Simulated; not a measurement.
# MD summary: KZnF$_{3}$ near 300 K

System: KZnF3 (cubic perovskite), cell K8Zn8F24, begun in the crystal structure [in the run: it stayed crystalline; mean temperature 308 K (target 300 K); density 3.74 g/cm³, volume +8 % from the start crystal's, whose a = 4.05 Å was not relaxed with PBE, so this is not thermal expansion alone].

The numbers are results of PBE (plane waves, PAW), not measurements.

```json
{
 "number_of_atoms": "40",
 "time_step": "1.5 fs; target pressure 0 GPa",
 "sampled_time": "3.2 ps (NVE); in preparation the cell's shape was held",
 "plane_wave_cutoff": "420 eV",
 "k-points": "Γ only",
 "Fermi-Dirac width": "0.026 eV",
 "spin": "not polarised; no spin-orbit coupling"
}
```

* **mean temperature**: 308 ± 1 K
* **mean pressure**: 0.12 ± 0.03 GPa
* **volume per atom**: 14.3 Å³
* **density**: 3.74 g/cm³
* **first peak of g(F-F)**: 2.93 Å, height 5.4
* **first peak of g(F-Zn)**: 2.07 Å, height 12.5
* **first minimum of g(F-Zn)**: near 2.9 Å (within a stretch where g is nil)
* **coordination of F (bonds up to F-Zn 2.94 Å)**: 2.00 (2-fold 100 %)
* **coordination of Zn (bonds up to F-Zn 2.94 Å)**: 6.00 (6-fold 100 %)
* **Zn-F-Zn angle**: mean 170°, spread 5°, most frequent near 172°
* **F-Zn-F angle**: mean 107°, spread 34°, most frequent near 88°
* **state**: no diffusion is seen within 3.2 ps, and the crystal keeps its order
* **mean vibrational (phonon) frequency**: 5.8 THz
* **list of vibrational (phonon) peaks (above a quarter of the tallest; of peaks within two resolution widths the taller alone)**: 3.3, 5.1, 7.2 THz (resolution 0.6 THz)
* **Kohn-Sham gap at the supercell's Γ point, along the run**: mean 3.50 eV, spread 0.07, from 3.29 to 3.66 eV

Preparation at the same level, by Langevin dynamics: warm 0.06 ps from 600 to 300 K; settle 0.67 ps at 300 K, volume free; hold 0.12 ps at 300 K. A crystal that survives a few picoseconds in a small periodic cell needn't be the stable phase at this temperature. On the run's last frame a denser k-mesh moved the forces by 0.005 eV/Å rms, the static pressure by 0.00 GPa and the free energy by 0 meV/atom, which is about how far such values are converged in the k-mesh alone. Warnings of the run: stress scf threshold loose, symmetry auto disabled.

The cell is small and the run short, so the averages carry size and sampling errors.
